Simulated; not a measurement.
## Element substitutions in InSb

Consider InSb in the zinc blende structure (space group F-43m, No. 216; a = 6.6350 Å).

Each row replaces one element on all its sites; cell and atoms are relaxed.

Level of theory: PBE, PAW, cutoff 420 eV, no SOC, earlier PAW set.

Candidates:
(a) In → Be
(b) Sb → Tl
(c) In → Cu

For the base:

```
Item                  Result
-------------------  -------
Lattice parameter a  6.635 Å
```

Question: Order them by lattice parameter a, highest first.

Answer: (b) Sb → Tl (6.915 Å), (c) In → Cu (5.865 Å), (a) In → Be (5.629 Å)

Stability against distortions was not tested. As relaxed here, BeSb, TlIn and CuSb are hypothetical phases, not in the database extracts checked. The final runs are not spin-polarised. An odd electron count without spin: BeSb.
